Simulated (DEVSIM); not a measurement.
Device: Mo/ZrO2/p-GaSb capacitor, at 300 K.

| layer (left to right) | material | thickness (nm) | Na (cm⁻³) |
|---|---|---|---|
| 1 | ZrO2 | 2.30 | - |
| 2 | GaSb | 610 | 9.6e17 |

Metal gate on the left, work function 4.6 eV. Fixed charge at the semiconductor interface -9.9e10 cm⁻² (in units of +e); no interface traps.

The device is made up for the run: typed textbook-type constants, with dimensions and the other settings drawn at random. Values at 300 K.

```tsv
parameter	ZrO2	GaSb
gap (eV)	5.7	0.726
affinity (eV)	2.6	4.06
permittivity	25	15.7
Nc (cm⁻³)	-	2.1e17
Nv (cm⁻³)	-	1.8e19
```

DEVSIM, 1D Poisson equation in equilibrium, Boltzmann statistics, complete ionisation; no quantum confinement or tunnelling. Metal contacts follow the ideal Schottky-Mott rule: no Fermi-level pinning, no interface dipoles.

Problem. Tabulate band edges, carrier densities and field at 0.3 V on the gate.

Solution. Energies count from the Fermi level of the right contact; mesh points crowd at the junctions.

| x (μm) | Ec (eV) | Ev (eV) | n (cm⁻³) | p (cm⁻³) | field (V/cm) |
|---|---|---|---|---|---|
| 0.000 | 1.700 | -4.000 | < 1e2 | < 1e2 | 180000 |
| 0.0006719 | 1.712 | -3.988 | < 1e2 | < 1e2 | 180000 |
| 0.001304 | 1.724 | -3.977 | < 1e2 | < 1e2 | 180000 |
| 0.001967 | 1.736 | -3.965 | < 1e2 | < 1e2 | 180000 |
| 0.002942 | 0.299 | -0.427 | 2.0e12 | 1.2e12 | 270000 |
| 0.004343 | 0.335 | -0.391 | 4.9e11 | 5.0e12 | 250000 |
| 0.006830 | 0.395 | -0.331 | 4.9e10 | 4.9e13 | 230000 |
| 0.01352 | 0.521 | -0.205 | 3.7e8 | 6.5e15 | 150000 |
| 0.02312 | 0.618 | -0.108 | 8700000 | 2.8e17 | 55000 |
| 0.04017 | 0.649 | -0.077 | 2600000 | 9.2e17 | 2400 |
| 0.07044 | 0.650 | -0.076 | 2500000 | 9.6e17 | ≈ 0 |
| 0.1468 | 0.650 | -0.076 | 2500000 | 9.6e17 | ≈ 0 |
| 0.2598 | 0.650 | -0.076 | 2500000 | 9.6e17 | ≈ 0 |
| 0.4093 | 0.650 | -0.076 | 2500000 | 9.6e17 | ≈ 0 |
| 0.5196 | 0.650 | -0.076 | 2500000 | 9.6e17 | ≈ 0 |
| 0.5606 | 0.650 | -0.076 | 2500000 | 9.6e17 | ≈ 0 |
| 0.5837 | 0.650 | -0.076 | 2500000 | 9.6e17 | ≈ 0 |
| 0.5967 | 0.650 | -0.076 | 2500000 | 9.6e17 | ≈ 0 |
| 0.6055 | 0.650 | -0.076 | 2500000 | 9.6e17 | ≈ 0 |
| 0.6090 | 0.650 | -0.076 | 2500000 | 9.6e17 | ≈ 0 |
| 0.6109 | 0.650 | -0.076 | 2500000 | 9.6e17 | ≈ 0 |
| 0.6123 | 0.650 | -0.076 | 2500000 | 9.6e17 | ≈ 0 |
